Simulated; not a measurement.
# Input and output of a self-consistent single point for a (100) slab of Cd (cut from a parent of space group no. 194; 4 atoms in the cell) (unnamed code)

Method of the run: PBE (plane waves, PAW; the unnamed code).

Input as run:

Unnamed-code input:
```yaml
# Cd
crystal:
  lattice:
    - [2.958470, 0.000000, 0.000000]
    - [0.000000, 5.885930, 0.000000]
    - [0.000000, 0.000000, 19.416100]
  atoms:
    - { symbol: Cd, position: [0.517546, 0.236673, 0.414333] }
    - { symbol: Cd, position: [-0.001136, 0.752008, 0.460232] }
    - { symbol: Cd, position: [0.015298, 0.246675, 0.539730] }
    - { symbol: Cd, position: [0.468292, 0.764644, 0.585704] }
kpoints:
  mp_grid:
    grid: [8, 4, 1]
hamiltonian:
  xc: pbe
  pseudopotentials:
    kind: paw
scf:
  occupations:
    method: gaussian
    width: 0.01 Ry
output:
  forces: true
  eigenvalues: true
  stress: true
```

Output (repeated stretches shortened):

```
WARN basis.ecutwfc = 420 eV, the default
Pseudopotentials: kind: paw
Pseudopotential: Cd, paw, valence charge 20
Crystal: 4 atoms, lattice volume = 338.099 Å³
Basis set: ecut = 420 eV, 6491 PW (Γ), exchange–correlation on 40×80×270 points (8 copies of the dense FFT grid, shifted against one another)
Bands: 48, of which v1, the nominal top of the filled ones, is band 40 counted from 1 (39 counted from 0)
Symmetry: 1 space group operations
Space group: P1 (ITA 1), of the structure as read, at distance tolerance 7.0e-5 Å
k-points: 18 of 32 (time reversal used)
Initial density: superposition of atomic densities (neutral atoms: chi_scale 0, normalization atom), corrected by the library's trained network
Initial wavefunctions: pseudopotential atomic-orbital guess
Eigensolver: davidson
Functional: x = pbe(κ = 0.804, μ = 0.2195149727645171), c = pbe(β = 0.06672455060314922)
SCF iter   1: F=—  HF=-33016.635993 eV  |F-HF|=—  |Δ(HF+E_count)|=         —  Δρ=1.15e-3  dr2=1.64e-2  ethr=1.77e-3  ⟨swp⟩=11.6  Hψ=4169  notcnv=0
all-band conjugate gradients solve this SCF's bands
preconditioner: auto → LDOS
SCF iter   2: F=—  HF=-33016.641118 eV  |F-HF|=—  |Δ(HF+E_count)|=   5.13e-3  Δρ=1.39e-3  dr2=1.25e-2  ethr=2.05e-5  ⟨swp⟩=2.7  Hψ=1803  notcnv=0  defer=27
SCF iter   3: F=—  HF=-33016.638174 eV  |F-HF|=—  |Δ(HF+E_count)|=   2.94e-3  Δρ=2.01e-4  dr2=1.72e-4  ethr=1.56e-5  ⟨swp⟩=2.0  Hψ=1295  notcnv=0  defer=27
SCF iter   4: F=—  HF=-33016.638218 eV  |F-HF|=—  |Δ(HF+E_count)|=   4.32e-5  Δρ=1.03e-4  dr2=4.10e-5  ethr=2.15e-7  ⟨swp⟩=2.7  Hψ=1725  notcnv=0  defer=27
SCF iter   5: F=—  HF=-33016.638149 eV  |F-HF|=—  |Δ(HF+E_count)|=   6.85e-5  Δρ=5.40e-5  dr2=8.40e-6  ethr=5.12e-8  ⟨swp⟩=2.0  Hψ=1384  notcnv=0  defer=27
SCF iter   6: F=—  HF=-33016.638149 eV  |F-HF|=—  |Δ(HF+E_count)|=   1.22e-7  Δρ=1.02e-5  dr2=6.39e-7  ethr=1.05e-8  ⟨swp⟩=2.0  Hψ=1280  notcnv=0  defer=27
SCF iter   7: F=-33016.638150 eV  HF=-33016.638150 eV  |F-HF|=1.72e-8  |Δ(HF+E_count)|=   8.10e-7  Δρ=3.94e-6  dr2=9.43e-8  ethr=1.25e-10  ⟨swp⟩=14.0  Hψ=4100  notcnv=0
SCF 1 converged in 7 iterations: F = -33016.638150 eV  dr2 = 9.43e-8
SCF converged after 7 iterations
Free energy (F): -33016.638150 eV
Harris-Foulkes:  -33016.638150 eV  (|F-HF|=1.72e-8)
Internal energy: -33016.621915 eV  (E = F + TS)
E sigma→0 (E₀):  -33016.630032 eV
Entropy (-TS):   -0.016235 eV (-4.059 meV/atom)
Fermi energy:    0.824011 eV
--- Per-component energies (eV) ---
  E_band       = -2677.062822
  E_kinetic    = 2019.188918
  E_local      = -74637.392554  (includes V_loc(G=0)·N_el)
  E_nonlocal   = 127.773048
  E_hartree    = 36427.062763
  E_xc         = -706.668761
  E_vxc        = -885.984697  (∫ρ·V_xc dr)
  E_paw        = -16328.836268  (= ΣΔE_a)
  E_vpaw       = -2154.762187  (= ΣTr[D̂ρ^β])
  E_aug_tail   = 0.000054  (compensation charges beyond the density's cutoff)
  E_ewald      = 20082.250885
  E_smearing   = -0.016235  (= −TS)
  E_closure    = -0.000000  (closes the sum)
  Σ components = -33016.638150   (vs F -33016.638150, Δ=0.00e0)
--- Forces (eV/Å), atoms counted from 1 ---
  atom   1  Cd    -0.01442402     0.06619036    -0.86881958
  atom   2  Cd    -0.08155189    -0.16866839    -1.08832191
  atom   3  Cd    -0.01437737     0.17116443     1.07503724
  atom   4  Cd     0.11035799    -0.06868745     0.88210697
  max |Σ_I F_I| component: 4.70e-6 eV/Å
--- Stress (GPa, compression-positive) ---
       -0.409578      -0.013569       0.122971
       -0.013569      -0.757597       0.017940
        0.122971       0.017940       2.171347
  P = ⅓ Tr σ = 0.3347 GPa (3.347 kbar)
  The stress holds the Pulay correction. Without it, at fixed plane waves, as pw.x and ABINIT print it: P = 0.3178 GPa
--- Band table (eV; the first three rows and the last of 18) ---
  k-point 0: bands = ["-102.2293", "-102.2279", "-102.1337", "-102.1328", "-63.3010", "-63.2996", "-63.2727", "-63.2660", "-63.2586", "-63.2567", "-63.2084", "-63.2077", "-63.1762", "-63.1753", "-63.1444", "-63.1436", "-9.0135", "-8.8729", [...]
  k-point 1: bands = ["-102.2293", "-102.2279", "-102.1337", "-102.1328", "-63.3010", "-63.2997", "-63.2716", "-63.2668", "-63.2585", "-63.2567", "-63.2084", "-63.2077", "-63.1763", "-63.1754", "-63.1444", "-63.1436", "-8.9912", "-8.8928", [...]
  k-point 2: bands = ["-102.2293", "-102.2279", "-102.1337", "-102.1328", "-63.3010", "-63.2999", "-63.2699", "-63.2683", "-63.2585", "-63.2568", "-63.2084", "-63.2077", "-63.1764", "-63.1755", "-63.1444", "-63.1436", "-8.9521", "-8.9265", [...]
  k-point 17: bands = ["-102.2270", "-102.2256", "-102.1315", "-102.1306", "-63.3002", "-63.2996", "-63.2939", "-63.2912", "-63.2667", "-63.2651", "-63.2087", "-63.2079", "-63.1814", "-63.1807", "-63.1734", "-63.1726", "-8.8137", "-8.7796", [...]
```

The run converged in 7 iterations.

The starting cell comes from a database of computed structures (which also holds hypothetical and non-ambient phases and stackings), without a prior relaxation at this level. The slab is cut from that crystal, and its faces are unrelaxed. Its atoms were displaced at random. Forces in this geometry exceed 1 eV/Å.
